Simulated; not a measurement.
Relaxation of the outer planes of the (10-10) surface of wurtzite InN in its 1x1 cell (cut with top plane In + N, bottom plane In + N), outermost plane spacing 1.03 Å in the ideal cut.

Level of theory: PBE (plane waves to 420 eV, PAW).

Model: 20-atom slab, In10N10, 13.4 Å thick at the start, 7x5x1 mesh, Fermi-Dirac 0.025 eV, dipole correction, all atoms relaxed; start symmetry kept, larger cells not searched; no spin (no spin-polarised run to compare, though such a face may carry moments), no spin-orbit, no U. Its gap by band count is narrow, 0.17 eV on this mesh, and the smearing reaches across it.

```tsv
plane	atoms	bulk spacing to the next (Å)	relaxed spacing (Å)	change (%)	rumpling (Å)
1	In + N	1.034	[?]	[?]	[?]
2	In + N	2.067	2.137	3.4	0.09 (In outermost)
```

**Question.** Complete the blanks.

**Answer.** 
- 1, relaxed spacing (Å): 0.848
- 1, change (%): -18.0
- 1, rumpling (Å): 0.29 (N outermost)
